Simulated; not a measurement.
The parent structure is YN in the rock salt structure (space group Fm-3m, No. 225; a = 4.856 Å). Axes: x, y, z lie along the cube axes.

All numbers come from PBEsol (PAW, scalar-relativistic without spin-orbit coupling).

Base values:

| Property | Result |
|---|---|
| Band gap | 0.08 eV |
| Pressure | 0.0 GPa |

Modification: tensor shear ε_xy = +1.14 % (engineering shear γ = 0.0228), atoms relaxed at fixed cell.

Task: Estimate the effect on the band gap.

Result: The band gap becomes zero (base: 0.08 eV).

Task: What does the calculation give for the pressure after the change?

Result: The pressure (mean of the normal stresses, compression positive) stays 0.0 GPa.

The cells carry an imposed strain or load. Stability against distortions was not tested. All final runs are without spin polarisation. Gaps under 0.05 eV, about the width of the smearing, are given as zero. The zero or small gap of YN can change with the level of theory.
